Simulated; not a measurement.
Reference: PbI₂ (P-3m1), PBEsol+D3BJ with spin-orbit coupling, rigid bands (plane waves, PAW); axes and stresses refer to this cell.

```
PbI2
1.0
    4.43869     0.00000     0.00000
   -2.21934     3.84401     0.00000
    0.00000     0.00000     6.74127
Pb I
1 2
Direct
  0.00000   0.00000   0.00000
  0.66667   0.33333   0.71971
  0.33333   0.66667   0.28029
```

- electron conductivity mass: 0.26 mₑ
- hole mass along z: 0.56 mₑ
- band gap: 1.14 eV

**Question.** After one change the values are electron conductivity mass 0.24 mₑ; hole mass along z 0.26 mₑ; band gap 0.80 eV. Which change was made?
A) biaxial stress xx = yy = -2 GPa (compression positive)
B) uniaxial stress zz = 2 GPa (compression positive)
C) hydrostatic pressure 5 GPa

**Answer.** C, hydrostatic pressure 5 GPa

Masses are for dilute carriers at 300 K, harmonic means over directions unless an axis is named. Stresses and pressures are the targets of the relaxation.  The structure type is held under load, also where the real crystal would transform.

PBEsol with a dispersion correction tends to overbind, so the cell can be several per cent short, in bad cases over ten, which usually narrows a gap: PbI2 (P-3m1).
